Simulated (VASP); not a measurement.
InP: energy against strain

InP (zinc blende, F-43m, 25.712 Å³/atom and stress up to 0.05 GPa in the relaxed cell, cube axes along x, y and z) under a strain ε along a cube axis (axis z), the other axes held. r2SCAN in VASP (plane waves, PAW), 480 eV, 10×10×10 Γ-centred mesh, Gaussian smearing 0.05 eV; ions are relaxed, or left where forces stay under 0.02 eV/Å, within the symmetry of each cell.

Here s stands for strain and y for E less E0.

```
strain (%)  E less E0 (meV/atom)
----------  --------------------
-3.00                          ?
-1.50                       1.99
-1.00                       0.92
-0.50                       0.26
0.00                        0.00
0.50                        0.13
1.00                        0.66
1.50                        1.56
```

Problem. Fit y against s with a parabola, and predict the withheld value at s = -3.00.

Solution. Least squares gives y = -0.001 - 0.1386·s + 0.7895·s². Residuals (row less fit): 0.007, -0.007, -0.006, 0.001, 0.003, 0.010, -0.007; standard error 0.009 (degrees of freedom: 4). Twice the quadratic coefficient over the volume, 2 × 0.7895 meV × 10⁴ × 0.1602 / 25.712 Å³, is the elastic constant C11 = 98.4 ± 0.5 GPa (± standard error of the fit, which holds the terms cut off). At the withheld row, y = -0.001 - 0.1386 × (-3.0) + 0.7895 × (-3.0)² = 7.520 meV/atom. The calculation gives 7.64 meV/atom, 0.120 meV/atom above the prediction (1.6 % of the range of y in the table). The row lies outside the fitted rows, so this is an extrapolation. From the scatter of the fitted rows alone, a prediction at this place has a standard error of 0.033 meV/atom, so the miss is 3.6 times that.

A polynomial of degree 3 through the 12 other runs of the series gives 7.64 there, so most of the miss is curvature that the fit leaves out. Rows are the converged runs of the series near zero and its far end; series whose fitted rows scatter by over a few per cent of the range, as at a crossing or softening among them, aren't shown in this form, nor equations of state whose B0' disagrees with the runs' pressures. Most that stay on the fit to the last digits aren't either.
